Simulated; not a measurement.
The parent structure is W in the bcc (W type) structure (space group Im-3m, No. 229; a = 3.1838 Å; relaxed with 0.1 eV smearing). Axes: x, y, z lie along the cube axes.

Calculations: PBE, PAW, 420 eV (without spin-orbit coupling).

Before the change:

| Quantity | Value |
|---|---|
| Pressure | 0.0 GPa |

Perturbation: uniaxial strain ε_zz = −2.50 %, all other strain components held at zero; the atoms relax in the strained cell.

### Question
How does this affect the energy relative to the base?

### Answer
The energy rises by 17 meV/atom.

### Question
What happens to the pressure?

### Answer
The pressure (mean of the normal stresses, compression positive) goes from zero to 8.2 GPa.

Stability against distortions was not tested. All final runs are without spin polarisation.
